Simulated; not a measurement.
Base system: NaI in the rock salt structure (space group Fm-3m, No. 225; a = 6.402 Å). Axes: x, y, z lie along the cube axes.

Level of theory: PBEsol/PAW, no spin-orbit coupling.

One thing is altered: uniaxial strain ε_zz = −3.00 %, all other strain components held at zero; the atoms relax in the strained cell.

Question: Predict the stress tensor and what it implies for the stiffness.

Answer: Stress of the strained cell less that of the base (GPa, compression positive):
```
   0.25    0.00    0.00
   0.00    0.25    0.00
   0.00    0.00    1.32
```

Then −Δσ_ii/ε with ε = -0.0300 gives secant stiffness values (nonlinear terms included at this strain): C33 ≈ 44 GPa.

No phonon test of stability was made.
